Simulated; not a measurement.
Start of a relaxation of monoclinic HfO2 with one O vacancy, 48 sites, prepared with a machine-learned potential:

```
CELL_PARAMETERS angstrom
     10.32305     0.00000     0.00000
      0.00000    10.42402     0.00000
     -0.89830     0.00000     5.27654
ATOMIC_POSITIONS crystal
  Hf 0.14775 0.24128 0.69151
  Hf 0.13698 0.73013 0.70882
  Hf 0.63656 0.23139 0.70670
  Hf 0.63662 0.72581 0.70358
  Hf 0.36422 0.27154 0.28885
  Hf 0.36443 0.76793 0.29665
  Hf 0.86413 0.26857 0.29727
  Hf 0.86287 0.77009 0.29318
  Hf 0.36527 0.48241 0.79649
  Hf 0.36354 0.97788 0.79739
  Hf 0.86261 0.47801 0.79730
  Hf 0.84663 0.97248 0.78805
  Hf 0.14325 0.01199 0.22838
  Hf 0.13668 0.52355 0.20297
  Hf 0.63542 0.02178 0.20572
  Hf 0.64044 0.51914 0.20730
  O  0.03156 0.58780 0.84750
  O  0.53251 0.08755 0.85051
  O  0.53522 0.58578 0.85171
  O  0.46895 0.41351 0.15178
  O  0.46371 0.91677 0.15576
  O  0.96854 0.41246 0.15629
  O  0.96656 0.92014 0.13205
  O  0.46405 0.33552 0.64831
  O  0.46644 0.83615 0.65366
  O  0.96973 0.32791 0.66261
  O  0.96961 0.84982 0.64051
  O  0.03482 0.15707 0.35729
  O  0.03393 0.66848 0.34729
  O  0.53314 0.16508 0.34640
  O  0.53385 0.66245 0.34839
  O  0.22624 0.37523 0.97693
  O  0.22248 0.87242 0.98461
  O  0.72444 0.37038 0.98214
  O  0.72131 0.87041 0.97977
  O  0.24990 0.12756 0.00479
  O  0.27557 0.62997 0.01898
  O  0.77748 0.12667 0.02053
  O  0.77813 0.62852 0.01950
  O  0.28097 0.12120 0.51591
  O  0.27428 0.62164 0.52053
  O  0.77652 0.11870 0.52339
  O  0.77867 0.62232 0.51919
  O  0.22399 0.37778 0.47474
  O  0.22556 0.87769 0.48675
  O  0.72879 0.37676 0.48388
  O  0.72208 0.87656 0.47964
```

All values below come from PBE (plane waves to 420 eV, PAW). Spin–orbit coupling is left out. Its k-point mesh 2×2×4, Fermi–Dirac width 0.01 eV.

Held fixed: nothing of the cell; free forces relaxed under 0.03 eV/Å.

Q: What does it relax into, and how much energy is released?

A: The energy falls by 1.248 eV, and the end has space group P1.

```
CELL_PARAMETERS angstrom
     10.30443    -0.00708     0.00997
     -0.00715    10.41417     0.01395
     -0.89158     0.00768     5.27048
ATOMIC_POSITIONS crystal
  Hf 0.13548 0.22407 0.71685
  Hf 0.13835 0.72899 0.70725
  Hf 0.63770 0.22879 0.70792
  Hf 0.63873 0.72889 0.70653
  Hf 0.36078 0.27207 0.29446
  Hf 0.36218 0.77078 0.29104
  Hf 0.86225 0.27074 0.29161
  Hf 0.86206 0.77251 0.28838
  Hf 0.36148 0.47799 0.79152
  Hf 0.36182 0.97743 0.79100
  Hf 0.86236 0.47841 0.79130
  Hf 0.86394 0.98058 0.79038
  Hf 0.13684 0.02085 0.21161
  Hf 0.13824 0.52149 0.20904
  Hf 0.63749 0.02171 0.20789
  Hf 0.63787 0.52150 0.20662
  O  0.03362 0.58523 0.84581
  O  0.53268 0.08661 0.84973
  O  0.53375 0.58580 0.84731
  O  0.46654 0.41365 0.15109
  O  0.46611 0.91485 0.15132
  O  0.96635 0.41492 0.15568
  O  0.96682 0.91678 0.14330
  O  0.46690 0.33630 0.65085
  O  0.46741 0.83643 0.65099
  O  0.96538 0.33072 0.65969
  O  0.96881 0.84104 0.64559
  O  0.03248 0.16051 0.35845
  O  0.03401 0.66607 0.34599
  O  0.53303 0.16392 0.34919
  O  0.53417 0.66433 0.34775
  O  0.22393 0.37059 0.97715
  O  0.22492 0.87026 0.97702
  O  0.72460 0.37139 0.97596
  O  0.72614 0.87203 0.97460
  O  0.26812 0.12871 0.02442
  O  0.27581 0.62802 0.02285
  O  0.77582 0.12876 0.02247
  O  0.77613 0.62890 0.02110
  O  0.27583 0.12226 0.52932
  O  0.27549 0.62154 0.52324
  O  0.77617 0.12187 0.52350
  O  0.77686 0.62189 0.52138
  O  0.22471 0.37958 0.47668
  O  0.22598 0.87716 0.47671
  O  0.72551 0.37880 0.47570
  O  0.72480 0.87855 0.47327
```
